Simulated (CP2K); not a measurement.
A self-consistent single point of CrO₂ (P1, 6 atoms in the cell) with CP2K.

Computed with PBEsol, GPW, DZVP-MOLOPT-SR-GTH basis, GTH-PBE potentials (GTH_POTENTIALS) in CP2K.

The change in words: atoms moved at random. Reference geometry:
```
CrO2
1.0
    4.44805     0.00000     0.00000
    0.00000     4.52924     0.00000
    0.00000     0.00000     2.98596
Cr O
2 4
Direct
  0.50000   0.50000   0.50000
  0.00000   0.00000   0.00000
  0.79297   0.18982   0.50000
  0.20703   0.81018   0.50000
  0.29297   0.31018   0.00000
  0.70703   0.68982   0.00000
```
Moments meant for the start (each program seeds them in its own way; μB, in the order of the atoms Cr Cr O O O O): 3.0 3.0 0.0 0.0 0.0 0.0.

Reference input (self-consistent single point, DFT PBEsol, GPW, DZVP-MOLOPT-SR-GTH basis, GTH-PBE potentials (GTH_POTENTIALS)): UKS = T; CUTOFF = 600 Ry; REL_CUTOFF = 40 Ry; SMEAR/METHOD = GAUSSIAN; SIGMA = 0.272 eV; KPOINTS/SCHEME = MONKHORST-PACK 4 4 5; GAMMA_CENTERED = T; XC_FUNCTIONAL = PBE:PBESOL; Cr/BASIS_SET = DZVP-MOLOPT-SR-GTH-q14; Cr/POTENTIAL = GTH-PBE-q14; O/BASIS_SET = DZVP-MOLOPT-SR-GTH-q6; O/POTENTIAL = GTH-PBE-q6. This run's input differs from it in these lines:

```diff
@@ -76,8 +76,8 @@
       SCALED
-      Cr       0.50000000     0.50000000     0.50000000
-      Cr       0.00000000     0.00000000     0.00000000
-      O        0.79297000     0.18982000     0.50000000
-      O        0.20703000     0.81018000     0.50000000
-      O        0.29297000     0.31018000     0.00000000
-      O        0.70703000     0.68982000     0.00000000
+      Cr       0.49379800     0.50615700     0.50096600
+      Cr       0.00400700    -0.00780400    -0.00388900
+      O        0.78412500     0.19443400     0.49771900
+      O        0.20294000     0.81531000     0.49573600
+      O        0.30321400     0.31127400    -0.01237200
+      O        0.71191600     0.68062900     0.02183900
     &END COORD
```

Output, abridged:

```
 SCF WAVEFUNCTION OPTIMIZATION

  Step     Update method      Time    Convergence         Total energy    Change
     1 NoMix/Diag. 0.20E+00      -     0.46360882      -237.5634199067 -2.38E+02
     2 Broy./Diag. 0.20E+00      -     0.10590844      -240.9439289777 -3.38E+00
     3 Broy./Diag. 0.20E+00      -     0.26007012      -240.2245755514  7.19E-01
     4 Broy./Diag. 0.20E+00      -     0.18038088      -236.5247679442  3.70E+00
     5 Broy./Diag. 0.20E+00      -     0.02181921      -239.5405585096 -3.02E+00
     6 Broy./Diag. 0.20E+00      -     0.06094132      -238.6382246885  9.02E-01
   [... 90 lines left out ...]
    97 Broy./Diag. 0.20E+00      -     0.00000956      -237.5143040955 -8.48E-07
    98 Broy./Diag. 0.20E+00      -     0.00000401      -237.5143053281 -1.23E-06
    99 Broy./Diag. 0.20E+00      -     0.00002608      -237.5143070444 -1.72E-06
   100 Broy./Diag. 0.20E+00      -     0.00004652      -237.5143085114 -1.47E-06
  Leaving inner SCF loop after reaching   100 steps.

  Overlap energy of the core charge distribution:               0.00000000000007
  Self energy of the core charge distribution:               -464.97282392507725
  Core Hamiltonian energy:                                    126.79234361632963
  Hartree energy:                                             134.13041993247654
   [... lines left out ...]
  Fermi energy:                                                 0.27780663662677
  Total energy:                                              -237.51430851137641
   [... lines left out ...]
 *  /   \                                                                      *
 * [ABORT]                                                                     *
 *  \___/     SCF run NOT converged. To continue the calculation regardless,   *
 *    |             please set the keyword IGNORE_CONVERGENCE_FAILURE.         *
 *  O/|                                                                        *
 * /| |                                                                        *
 * / \                                                            qs_scf.F:702 *
 *******************************************************************************

 ===== Routine Calling Stack =====

            4 scf_env_do_scf
            3 qs_energies
            2 qs_forces
            1 CP2K
Abort(1) on node 0 (rank 0 in comm 0): application called MPI_Abort(MPI_COMM_WORLD, 1) - process 0
```

The run ended unconverged after 100 iterations. 

The starting cell comes from a database of computed structures (which also holds hypothetical and non-ambient phases and stackings), without a prior relaxation at this level. For this run, on top of that: atoms moved at random. Values carry the incompleteness of an atom-centred basis. The potentials were made for another functional than the one used.

Cost on one core of a shared machine: roughly 6 min.
